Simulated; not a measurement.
The parent structure is TiSi2 (space group Fddd, No. 70; a = 4.8062 Å, b = 8.2647 Å, c = 8.5654 Å).

(Cell as relaxed with PBE.)

Levels (PAW): PBE (420 eV, no spin-orbit coupling); PBEsol (420 eV, without spin-orbit coupling).

Each level relaxes its own structure.

| base | PBE | PBEsol |
|---|---|---|
| volume per atom | 14.18 Å³ | 13.79 Å³ |
| band gap | zero | zero |

One thing is altered: Ca takes the place of Ti on all its sites, then cell and atoms are relaxed.

```csv
quantity,PBE,PBEsol
volume per atom,20.94 Å³,[?]
band gap,zero,[?]
```

Question: Given the PBE results, estimate those of PBEsol.

Answer: 
- volume per atom, PBEsol: 20.02 Å³
- band gap, PBEsol: zero

PBE's volume per atom lies 0.92 Å³ above PBEsol's (4.6 %); the two agree on the band gap. Neither level is exact; PBEsol is the comparison here, not a measurement.

No phonon test of stability was made. As relaxed here, CaSi2 is a hypothetical phase, not in the database extracts checked. The final runs are not spin-polarised.
